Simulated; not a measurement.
Starting structure for O on the 1x1 (111) surface of ceria (cut with top plane O), one in a 2x2 cell, started at the site 'hollow O'.

Host crystal: ceria, with a band gap (PBE, scalar-relativistic without spin-orbit coupling).

```xyz
37
Lattice="7.7280 0.0000 0.0000 -3.8640 6.6926 0.0000 0.0000 0.0000 27.0000" Properties=species:S:1:pos:R:3 pbc="T T T"
O      0.0000     0.0000     9.6030
O     -1.9320     3.3463     9.6030
O      3.8640     0.0000     9.6030
O      1.9320     3.3463     9.6030
Ce     0.0000     2.2309    10.3698
Ce    -1.9320     5.5772    10.3698
Ce     3.8640     2.2309    10.3698
Ce     1.9320     5.5772    10.3698
O      1.9320     1.1154    11.1624
O      0.0000     4.4617    11.1624
O      5.7960     1.1154    11.1624
O      3.8640     4.4617    11.1624
O      0.0000     2.2309    12.6985
O     -1.9320     5.5772    12.6985
O      3.8640     2.2309    12.6985
O      1.9320     5.5772    12.6985
Ce     1.9320     1.1154    13.5000
Ce     0.0000     4.4617    13.5000
Ce     5.7960     1.1154    13.5000
Ce     3.8640     4.4617    13.5000
O      0.0000     0.0000    14.3015
O     -1.9320     3.3463    14.3015
O      3.8640     0.0000    14.3015
O      1.9320     3.3463    14.3015
O      1.9320     1.1154    15.8376
O      0.0000     4.4617    15.8376
O      5.7960     1.1154    15.8376
O      3.8640     4.4617    15.8376
Ce     0.0000     0.0000    16.6303
Ce    -1.9320     3.3463    16.6303
Ce     3.8640     0.0000    16.6303
Ce     1.9320     3.3463    16.6303
O      0.0000     2.2309    17.3970
O     -1.9320     5.5772    17.3970
O      3.8640     2.2309    17.3970
O      1.9320     5.5772    17.3970
O     -0.9660     1.6732    18.6170
```

All values below come from PBE (plane waves to 420 eV, PAW).

Set-up: 37 atoms, 7.8 Å thick at the start under the adsorbate (thin: gaps and levels are the slab's own); mesh 3x3x1; 0.01 eV smearing; dipole correction on; 16 atoms held, the rest relaxed; symmetry of the start imposed; spin-polarised, no spin-orbit, no U, no dispersion correction. Held atoms (counted from 1): 1, 2, 3, 4, 5, 6, 7, 8, 9, 10, 11, 12, 13, 14, 15, 16.

### Question
Which atoms move most when this structure relaxes, how far, and what energy is gained?

### Answer
the energy falls by 0.89 eV; the adsorbate paired with a surface O atom. The run ends with a moment of 0.0 μB a cell. At the end it is bonded to 2 Ce + O. In PBE it is, or lies within 0.03 eV of, the lowest of the starts that converged. Moves over a fifth of the largest (Å, atoms counted from 1):

```tsv
atom	Δx	Δy	Δz
O37	0.01	0.01	-0.34
O33	0.10	0.06	0.15
Ce32	0.09	0.05	-0.04
```

Path of the relaxation:

```csv
step,E − E_final (eV),largest force component (eV/Å)
1,0.890,3.087
2,0.351,1.933
3,0.033,0.426
4,0.007,0.170
5,0.002,0.084
6,0.000,0.047
7,0.000,0.030
```
